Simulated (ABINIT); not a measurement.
A self-consistent single point of PbTe (I4mm, 2 atoms in the cell) with ABINIT.

Method: PBE, norm-conserving pseudopotentials (PseudoDojo nc-sr-05 PBE standard) (plane waves; ABINIT).

```
CELL_PARAMETERS angstrom
      0.00000     3.22031     3.22031
      3.22031     0.00000     3.22031
      3.22031     3.22031     0.00000
ATOMIC_POSITIONS crystal
  Te 0.50776 0.50776 0.49224
  Pb 0.00000 0.00000 0.00000
```

Reference input (self-consistent single point, DFT, PBE, plane waves, norm-conserving pseudopotentials (PseudoDojo nc-sr-05 PBE standard)): pseudos = [Te.upf, Pb.upf]; ecut = 82 Ry; ixc = 11; occopt = 3; tsmear = 0.00183747 Ha; ngkpt = 3 3 3; nshiftk = 1; shiftk = 0 0 0; potentials = PseudoDojo nc-sr-05 PBE standard; nband = 21; kptopt = 1; nstep = 50. This run's input differs from it in these lines:

```diff
@@ -22,3 +22,3 @@
 kptopt 1
-ngkpt 3 3 3
+ngkpt 10 10 10
 nshiftk 1
```

Log, with long lists cut:

```
--- !BeginCycle
solver: {iscf: 7, nstep: 50, nline: 4, wfoptalg: 0, }
tolerances: {tolvrs: 1.00E-11, }
...

     iter   Etot(hartree)      deltaE(h)  residm     vres2
 ETOT  1  -174.00276643645    -1.740E+02 8.068E-01 8.299E+01
 ETOT  2  -174.69752226780    -6.948E-01 3.048E-02 1.695E+01
 ETOT  3  -174.69938003757    -1.858E-03 7.942E-03 1.332E+00
 ETOT  4  -174.69947007899    -9.004E-05 6.787E-03 6.427E-02
 ETOT  5  -174.69947285570    -2.777E-06 3.724E-03 4.213E-03
   [... 3 lines left out ...]
 ETOT  9  -174.69947322203    -1.088E-10 1.609E-03 9.869E-08
 ETOT 10  -174.69947322205    -1.529E-11 1.239E-03 8.825E-09
 ETOT 11  -174.69947322204     2.359E-12 1.460E-03 1.987E-10
 ETOT 12  -174.69947322205    -8.157E-12 1.224E-03 8.276E-12
 At SCF step   12       vres2   =  8.28E-12 < tolvrs=  1.00E-11 =>converged.

 Cartesian components of stress tensor (hartree/bohr^3)
  sigma(1 1)= -8.50546772E-05  sigma(3 2)=  0.00000000E+00
  sigma(2 2)= -8.50546772E-05  sigma(3 1)=  0.00000000E+00
  sigma(3 3)= -8.85014188E-05  sigma(2 1)=  0.00000000E+00

 ----iterations are completed or convergence reached----

 reduced coordinates (array xred) for    2 atoms
       0.507763000006      0.507763000006      0.492236999994
       0.000000000000      0.000000000000      0.000000000000
 cartesian forces (eV/Angstrom) at end:
    1      0.00000000000000     0.00000000000000    -0.04124409512704
    2     -0.00000000000000    -0.00000000000000     0.04124409512704
 frms,max,avg= 2.3812289E-02 4.1244095E-02   0.000E+00  0.000E+00 -5.981E-06 e/A
   [... lines left out ...]
 Fermi (or HOMO) energy (hartree) =   0.18881   Average Vxc (hartree)=  -0.35970
   [... lines left out ...]
total_energy        : -1.74699473222053E+02
total_energy_eV     : -4.75381442598508E+03
band_energy         : -1.60118628845706E+01
...

-Cartesian components of stress tensor (GPa)         [Pressure=  2.5362E+00 GPa]
- sigma(1 1)= -2.50239458E+00  sigma(3 2)=  0.00000000E+00
- sigma(2 2)= -2.50239458E+00  sigma(3 1)=  0.00000000E+00
- sigma(3 3)= -2.60380120E+00  sigma(2 1)=  0.00000000E+00

 Calculation completed.
```

The run converged in 12 iterations. Against the reference run the free energy rises by 24.7 meV/atom, the pressure hardly changes (2.49 to 2.54 GPa), the largest force goes from 0.004 to 0.041 eV/Å and the gap on the mesh goes from 1.843 to 0.729 eV.

The starting cell has typed, rounded lattice constants, without a prior relaxation at this level. Its lattice was rescaled by up to half a per cent. One atom was moved a little off its site on purpose. Spin-orbit coupling is off.

Cost on one core of a shared machine: roughly 10 min.
